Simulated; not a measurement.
**W: stress against strain**

W (bcc, Im-3m, 16.136 Å³/atom at rest) under an equal strain ε in the (001) plane with the normal axis free, as in a coherent film. PBE in a plane-wave DFT program (PAW, default set), 420 eV, 29×29×29 Γ-centred mesh, Fermi-Dirac smearing 0.10 eV; ions are relaxed within the symmetry of each cell. Stress is positive for a compressed cell.

Here s stands for strain and y for stress xx.

| strain (%) | stress xx (GPa) |
|---|---|
| -1.50 | 8.62 |
| -1.00 | 5.68 |
| -0.50 | 2.80 |
| 0.00 | 0.00 |
| 0.50 | -2.73 |
| 1.00 | -5.37 |
| 1.50 | -7.92 |
| 3.00 | ? |

Q: Using a straight line, estimate the missing y at s = 3.00 from the other rows, showing the fit.

A: Means: s 0, y 0.154. About the means, the sum of products is -38.625 and the sum of squares of s is 7.0000; the slope is their ratio. Least squares gives y = 0.154 - 5.5179·s. Residuals (row less fit): 0.189, 0.008, -0.113, -0.154, -0.125, -0.006, 0.203; standard error 0.161 (degrees of freedom: 5). The slope gives the biaxial elastic modulus of this plane = 552 ± 6 GPa. At the withheld row, y = 0.154 - 5.5179 × 3.0 = -16.400 GPa. The calculation gives -15.04 GPa, 1.360 GPa above the prediction (5.7 % of the range of y in the table). The row lies outside the fitted rows, so this is an extrapolation. From the scatter of the fitted rows alone, a prediction at this place has a standard error of 0.250 GPa, so the miss is 5.4 times that.

One order more, fitted to all 13 runs of the series, follows each within 0.08, so the miss is the next term of a smooth law. In a metal these values are sensitive to mesh and smearing; energies are taken to zero smearing, stresses follow the free energy. Rows are the converged runs of the series near zero and its far end; series whose fitted rows scatter by over a few per cent of the range, as at a crossing or softening among them, aren't shown in this form. Most that stay on the fit to the last digits aren't either.
